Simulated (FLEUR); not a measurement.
Equation of state of diamond-structure C (space group 227): energy against volume (FLEUR, PBE)

```
CELL_PARAMETERS angstrom
      0.00000     1.75179     1.75179
      1.75179     0.00000     1.75179
      1.75179     1.75179     0.00000
ATOMIC_POSITIONS crystal
  C  0.50000 0.50000 0.50000
  C  0.75000 0.75000 0.75000
```

Level of theory: FLEUR with PBE, all-electron FLAPW (FLEUR), scalar-relativistic valence. Settings: Kmax = 4.56 1/bohr; GmaxXC = 22.8 1/bohr; xcFunctional = pbe; jspins = 1; l_soc = F; mode = hist; fermiSmearingEnergy = 0.00036749 Htr; mesh (inpgen div1-3) = 16 16 16; inpgen gamma flag = true; Gmax = 22.8 1/bohr; numbands = 0; maxIterBroyd = 15; imix = Anderson; alpha = 0.05; precondParam = 0; minDistance = 1e-05 me/bohr^3. The cell above is the first row's. The rows scale it uniformly. In all rows fractional positions and the k mesh are held. E is the free energy at the stated smearing, counted from the lowest row.

```csv
V (Å^3/atom),E (meV/atom)
5.376,35.52
5.493,15.94
5.610,4.49
5.726,0.00
5.843,2.49
5.960,10.66
6.077,24.39
6.194,43.19
6.311,?
```

### Question
Using the third-order Birch-Murnaghan form, a cubic in V^(-2/3), estimate the missing E at V = 6.311 from the other rows, showing the fit.

### Answer
With u = V^(-2/3) - 0.311, the rows have u = 0.014857, 0.010213, 0.005732, 0.001439, -0.002746, -0.006793, -0.010710, -0.014504. Least squares gives E = 0.185 - 302.11·u + 181979·u² - 106770·u³. Residuals (row less fit): 0.005, -0.027, 0.078, -0.127, 0.101, -0.008, -0.036, 0.015; standard error 0.093 (degrees of freedom: 4). Its minimum lies at u = 0.000831, so V0 = (0.311831)^(-3/2) = 5.743. There d²E/du² = 363400 and d³E/du³ = -640600, so B0 = (4/9) × 5.743^(-7/3) × 363400 × 0.160218 = 438 GPa (the last factor turns the table's units into GPa), and B0' = 4 + (2/3) × 0.311831 × (-640600)/363400 = 3.6. At the withheld row, u = -0.018180, so E = 0.185 - 302.11 × (-0.018180) + 181979 × (-0.018180)² - 106770 × (-0.018180)³ = 66.465 meV/atom. The calculation gives 66.30 meV/atom, 0.165 meV/atom below the prediction (0.2 % of the range of E in the table). The row lies outside the fitted rows, so this is an extrapolation. From the scatter of the fitted rows alone, a prediction at this place has a standard error of 0.225 meV/atom, so the miss is 0.7 times that.

Carrying the step between the two nearest rows on in a straight line would have given 61.99, off by 4.31; series whose last step already gives the withheld value aren't shown. The scan was laid around a cell of about the measured size, scaled by a guess for this functional. The runs keep the symmetry of the cell, so they don't test it for distortions. Values depend on the basis (sphere radii, cutoffs, local orbitals), which need not be converged. Cutoffs and mesh are single choices, not tested for convergence of this quantity. Series with a scatter that would blur these digits, or in which a gap closes, are not shown. Nor are scans whose minimum lies at an end fitted in this form.
